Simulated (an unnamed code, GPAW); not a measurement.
A GPAW input for a self-consistent single point of Te₂Mo (P6_3/mmc, 6 atoms in the cell) (DFT PBEsol, plane waves, GPAW PAW datasets PBEsol (made by gpaw-setup)):

```python
from ase import Atoms
from ase.units import GPa
from gpaw import GPAW, PW, FermiDirac

atoms = Atoms(['Te', 'Te', 'Te', 'Te', 'Mo', 'Mo'],
              cell=[[3.501112, 0.000000, 0.000000],
                    [-1.750556, 3.032051, 0.000000],
                    [0.000000, 0.000000, 14.382655]],
              scaled_positions=[[0.333333, 0.666667, 0.627820],
                                [0.666667, 0.333333, 0.372180],
                                [0.666667, 0.333333, 0.127820],
                                [0.333333, 0.666667, 0.872180],
                                [0.333333, 0.666667, 0.250000],
                                [0.666667, 0.333333, 0.750000]],
              pbc=True)

calc = GPAW(mode=PW(550),
            xc='PBEsol',
            kpts={'size': (6, 6, 2), 'gamma': True},
            occupations=FermiDirac(0.0),
            nbands=-4,
            convergence={'density': 1e-05, 'bands': -2},
            symmetry={'symmorphic': False, 'tolerance': 0.0005},
            maxiter=100,
            txt='-')

atoms.calc = calc

energy = atoms.get_potential_energy()
print('Energy (eV):', round(energy, 6))
forces = atoms.get_forces()
print('Forces (eV/Ang):')
print(forces.round(5))
stress = atoms.get_stress()
print('Stress (GPa, Voigt):', (stress / GPa).round(4))
```

Write the same calculation as an input for the unnamed code.

One input that does it (others would too):

Unnamed-code input:
```yaml
crystal:
  lattice:
    - [3.501112, 0.000000, 0.000000]
    - [-1.750556, 3.032051, 0.000000]
    - [0.000000, 0.000000, 14.382655]
  atoms:
    - { symbol: Te, position_ang: [-0.000002, 2.021368, 9.029718] }
    - { symbol: Te, position_ang: [1.750558, 1.010683, 5.352937] }
    - { symbol: Te, position_ang: [1.750558, 1.010683, 1.838391] }
    - { symbol: Te, position_ang: [-0.000002, 2.021368, 12.544264] }
    - { symbol: Mo, position_ang: [-0.000002, 2.021368, 3.595664] }
    - { symbol: Mo, position_ang: [1.750558, 1.010683, 10.786991] }
basis:
  ecutwfc: 420.0
kpoints:
  mp_grid: { grid: [6, 6, 2] }
hamiltonian:
  xc: pbesol
  pseudopotentials: { kind: paw }
scf:
  occupations: { method: fixed }
output:
  forces: true
  eigenvalues: true
  stress: true
```

Basis settings and potentials, where a program has them, do not carry over. This input uses DFT, PBEsol, plane waves, default PAW files made with PBE.

The starting cell comes from a database of computed structures (which also holds hypothetical and non-ambient phases and stackings), without a prior relaxation at this level. Its lattice was rescaled by a random factor within 2.5 % of one.
